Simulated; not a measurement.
Here is the system:

Host crystal: monolayer 1H WS2, with a band gap (PBE, scalar-relativistic without spin-orbit coupling).

End structure of OH on monolayer 1H WS2, one in a 3x3 cell, started at the site 'top S':

```yaml
crystal:
  lattice:
    - [9.56220, 0.00000, 0.00000]
    - [-4.78110, 8.28111, 0.00000]
    - [0.00000, 0.00000, 22.50000]
  atoms:
    - { symbol: W, position: [0.11134, 0.22216, 0.50045] }
    - { symbol: W, position: [0.11113, 0.55533, 0.49994] }
    - { symbol: W, position: [0.11082, 0.88887, 0.49985] }
    - { symbol: W, position: [0.44421, 0.22248, 0.50002] }
    - { symbol: W, position: [0.44444, 0.55556, 0.50000] }
    - { symbol: W, position: [0.44431, 0.88888, 0.49995] }
    - { symbol: W, position: [0.77779, 0.22202, 0.50000] }
    - { symbol: W, position: [0.77768, 0.55541, 0.49977] }
    - { symbol: W, position: [0.77772, 0.88885, 0.49997] }
    - { symbol: S, position: [0.22221, 0.11272, 0.56935] }
    - { symbol: S, position: [0.22240, 0.44523, 0.57001] }
    - { symbol: S, position: [0.22222, 0.77741, 0.56978] }
    - { symbol: S, position: [0.55566, 0.11084, 0.56986] }
    - { symbol: S, position: [0.55620, 0.44520, 0.56983] }
    - { symbol: S, position: [0.55547, 0.77776, 0.56981] }
    - { symbol: S, position: [0.88815, 0.11074, 0.56998] }
    - { symbol: S, position: [0.88884, 0.44446, 0.56973] }
    - { symbol: S, position: [0.88822, 0.77718, 0.56974] }
    - { symbol: S, position: [0.22204, 0.11138, 0.42991] }
    - { symbol: S, position: [0.22223, 0.44405, 0.43024] }
    - { symbol: S, position: [0.22204, 0.77772, 0.43012] }
    - { symbol: S, position: [0.55547, 0.11118, 0.43018] }
    - { symbol: S, position: [0.55521, 0.44427, 0.43002] }
    - { symbol: S, position: [0.55549, 0.77783, 0.43013] }
    - { symbol: S, position: [0.88921, 0.11114, 0.43025] }
    - { symbol: S, position: [0.88886, 0.44405, 0.43008] }
    - { symbol: S, position: [0.88885, 0.77787, 0.43000] }
    - { symbol: O, position: [0.20806, 0.16657, 0.65381] }
    - { symbol: H, position: [0.25647, 0.11063, 0.67415] }
```

Slab: 29 atoms; k 2x2x1, smearing 0.01 eV, dipole-corrected; 1 atoms held, the rest relaxed; no symmetry held; spin-polarised, ending with about 1.0 μB a cell; orders that need a larger cell were not tried, no spin-orbit, no U, no dispersion correction. At the end it is bonded to S. In PBE it is, or lies within 0.03 eV of, the lowest of the starts that converged.

A negative adsorption energy means that the adsorbate is more stable on the surface than in its reference.

Task: What is the computed adsorption energy against H2O(g) − ½ H2(g) (PBE)?

Result: 2.59 eV

Task: Estimate the change of the step from the bottom to the top vacuum level, against the clean slab that PBE returns for this input.

Result: 0.10 eV
